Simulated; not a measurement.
Output of an unnamed-code run (abridged):

```
WARN the atoms were moved onto the symmetric positions of the space group found under crystal.symmetry.tolerance 1.0e-5 (fractional …
WARN basis.ecutwfc = 420 eV, the default
WARN dft: RAYON_NUM_THREADS=1 ignored (pool sized by the plan → 1); use --threads N
Pseudopotentials: kind: paw
Pseudopotential: Ti, paw, valence charge 12
Pseudopotential: S, paw, valence charge 6
Crystal: 2 atoms, lattice volume = 29.739 Å³
Basis set: ecut = 420 eV, 611 PW (Γ), exchange–correlation on 48×48×48 points (8 copies of the dense FFT grid, shifted against one another)
Bands: 13, of which v1, the nominal top of the filled ones, is band 9 counted from 1 (8 counted from 0)
Symmetry: 12 space group operations
Space group: P-6m2 (ITA 187), of the structure as read, at distance tolerance 3.1e-5 Å
k-points: 114 of 1440 (time reversal used)
PAW frozen core: Ti, regenerated for the run's functional, and the local potential with it
PAW frozen core: S, regenerated for the run's functional, and the local potential with it
Initial density: superposition of atomic densities (chi_scale 0.1, normalization cell, long waves kept (reshape's long-wave potential 0.00 eV rms))
Initial wavefunctions: pseudopotential atomic-orbital guess
Eigensolver: davidson
Functional: x = pbesol(κ = 0.804, μ = 0.12345679012345678), c = pbesol(β = 0.046)
SCF iter   1: F=—  HF=-3362.281324 eV  |F-HF|=—  |Δ(HF+E_count)|=         —  Δρ=4.35e-2  dr2=8.54e-1  ethr=3.10e-3  ⟨swp⟩=5.2  Hψ=8307  notcnv=0
all-band conjugate gradients solve this SCF's bands
preconditioner: auto → none
SCF iter   2: F=—  HF=-3362.179265 eV  |F-HF|=—  |Δ(HF+E_count)|=   1.02e-1  Δρ=3.00e-2  dr2=4.53e-1  ethr=3.10e-3  ⟨swp⟩=1.1  Hψ=2408  notcnv=0
SCF iter   3: F=—  HF=-3362.068461 eV  |F-HF|=—  |Δ(HF+E_count)|=   1.11e-1  Δρ=3.28e-3  dr2=3.60e-3  ethr=2.52e-3  ⟨swp⟩=2.1  Hψ=2396  notcnv=0
SCF iter   4: F=—  HF=-3362.067911 eV  |F-HF|=—  |Δ(HF+E_count)|=   5.50e-4  Δρ=9.56e-4  dr2=2.51e-4  ethr=2.00e-5  ⟨swp⟩=2.0  Hψ=2876  notcnv=0
SCF iter   5: F=—  HF=-3362.067834 eV  |F-HF|=—  |Δ(HF+E_count)|=   7.72e-5  Δρ=1.06e-4  dr2=2.70e-6  ethr=1.39e-6  ⟨swp⟩=2.6  Hψ=2491  notcnv=0
SCF iter   6: F=—  HF=-3362.067826 eV  |F-HF|=—  |Δ(HF+E_count)|=   7.12e-6  Δρ=2.26e-5  dr2=4.94e-8  ethr=5.56e-10  ⟨swp⟩=4.8  Hψ=8606  notcnv=0
SCF iter   7: F=-3362.067826 eV  HF=-3362.067826 eV  |F-HF|=7.28e-10  |Δ(HF+E_count)|=   2.94e-9  Δρ=3.71e-6  dr2=2.21e-9  ethr=2.75e-10  ⟨swp⟩=2.9  Hψ=5626  notcnv=0
SCF 1 converged in 7 iterations: F = -3362.067826 eV  dr2 = 2.21e-9
SCF converged after 7 iterations
Free energy (F): -3362.067826 eV
Harris-Foulkes:  -3362.067826 eV  (|F-HF|=7.28e-10)
Internal energy: -3362.059634 eV  (E = F + TS)
E sigma→0 (E₀):  -3362.063730 eV
Entropy (-TS):   -0.008192 eV (-4.096 meV/atom)
Fermi energy:    13.413539 eV
--- Per-component energies (eV) ---
  E_band       = -132.173521
  E_kinetic    = 389.152111
  E_local      = -993.478066  (includes V_loc(G=0)·N_el)
  E_nonlocal   = 96.317889
  E_hartree    = 394.215769
  E_xc         = -205.256104
  E_vxc        = -230.286611  (∫ρ·V_xc dr)
  E_paw        = -1609.188705  (= ΣΔE_a)
  E_vpaw       = -182.311061  (= ΣTr[D̂ρ^β])
  E_aug_tail   = -0.000083  (compensation charges beyond the density's cutoff)
  E_ewald      = -1434.023779
  E_core_change = 0.201334  (= ΣΔE_core)
  E_smearing   = -0.008192  (= −TS)
  E_closure    = -0.000000  (closes the sum)
  Σ components = -3362.067826   (vs F -3362.067826, Δ=0.00e0)
--- Forces (eV/Å), atoms counted from 1 ---
  atom   1  Ti    -0.00000000    -0.00000000     0.00000000
  atom   2  S     -0.00000000    -0.00000000     0.00000000
  max |Σ_I F_I| component: 2.96e-16 eV/Å
--- Stress (GPa, compression-positive) ---
       -5.355995       0.000000      -0.000000
        0.000000      -5.355995      -0.000000
       -0.000000      -0.000000      -5.942338
  P = ⅓ Tr σ = -5.5514 GPa (-55.514 kbar)
  The stress holds the Pulay correction. Without it, at fixed plane waves, as pw.x and ABINIT print it: P = -5.6064 GPa
--- Band table (eV; the first three rows and the last of 114) ---
  k-point 0: bands = ["-43.5624", "-19.9912", "-19.8172", "-19.8172", "-2.3063", "10.2797", "10.2797", "10.7040", "11.2647", "14.7166", "14.7166", "16.0537", "16.0537"]
  k-point 1: bands = ["-43.5610", "-20.0099", "-19.8156", "-19.8156", "-2.1969", "9.5929", "10.3369", "10.3369", "12.1550", "14.3684", "14.3684", "16.2564", "16.2564"]
  k-point 2: bands = ["-43.5574", "-20.0586", "-19.8114", "-19.8114", "-1.8907", "8.1582", "10.4871", "10.4871", "13.1208", "13.8149", "13.8149", "16.3302", "16.3302"]
  k-point 113: bands = ["-43.5238", "-20.1213", "-19.9435", "-19.9228", "0.0484", "6.9851", "7.2538", "8.6527", "13.2685", "15.5130", "15.7675", "16.6943", "17.5930"]
```

The structure:

```
CELL_PARAMETERS angstrom
      3.26717     0.00000     0.00000
     -1.63359     2.82945     0.00000
      0.00000     0.00000     3.21706
ATOMIC_POSITIONS crystal
  Ti 0.66667 0.33333 0.00000
  S  0.00000 0.00000 0.50000
```

Write an input that gives this output.

Other spellings and defaults could give the same log, and not every line can be read from it. The input that was run (DFT, PBEsol, plane waves, PAW files made with PBE):

Unnamed-code input:
```yaml
crystal:
  lattice:
    - [3.26717000, 0.00000000, 0.00000000]
    - [-1.63358500, 2.82945200, 0.00000000]
    - [0.00000000, 0.00000000, 3.21706000]
  atoms:
    - { symbol: Ti, position: [0.66666700, 0.33333300, 0.00000000] }
    - { symbol: S, position: [0.00000000, 0.00000000, 0.50000000] }
kpoints:
  mp_grid: { grid: [12, 12, 10] }
hamiltonian:
  xc: pbesol
  pseudopotentials: { paw: { folder: ./paw }, kind: paw }
scf:
  occupations: { method: gaussian, width: 0.2 }
output:
  forces: true
  eigenvalues: true
  stress: true
```

The starting cell comes from a database of computed structures (which also holds hypothetical and non-ambient phases and stackings), without a prior relaxation at this level. Spin polarisation is off, so a magnetic state, if there is one, cannot be reached. With a pressure of about -6 GPa the cell is away from its equilibrium volume at this level. The unnamed code's pressure includes its estimate of the finite-basis (Pulay) stress.

The unnamed code is a first-principles code.
